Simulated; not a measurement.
Start from Mg2Sn (space group Fm-3m, No. 225; relaxed with 0.1 eV smearing).

```yaml
crystal:
  lattice:
    - [0.00000, 3.40879, 3.40879]
    - [3.40879, 0.00000, 3.40879]
    - [3.40879, 3.40879, 0.00000]
  atoms:
    - { symbol: Mg, position: [0.25000, 0.25000, 0.25000] }
    - { symbol: Mg, position: [0.75000, 0.75000, 0.75000] }
    - { symbol: Sn, position: [0.00000, 0.00000, 0.00000] }
```

Cartesian axes are those of the cell as printed.

Method: PBE/PAW, scalar-relativistic without spin-orbit coupling.

For the base:

The volume per atom is 26.41 Å³ and the pressure comes out as 0.0 GPa.

Perturbation: biaxial strain −3.00 %, plane normal [001], relaxed out of plane (Cartesian); in-plane vectors clamped, the third vector and the atoms free.

Problem. What does the calculation give for the energy relative to the base, volume per atom and pressure after the change?

Solution. The energy grows by 12 meV/atom; the volume per atom decreases by 1.014 Å³, from 26.41 Å³ to 25.39 Å³; the pressure (mean of the normal stresses, compression positive) goes from zero to 1.7 GPa.

Whether these cells are dynamically stable was not tested.
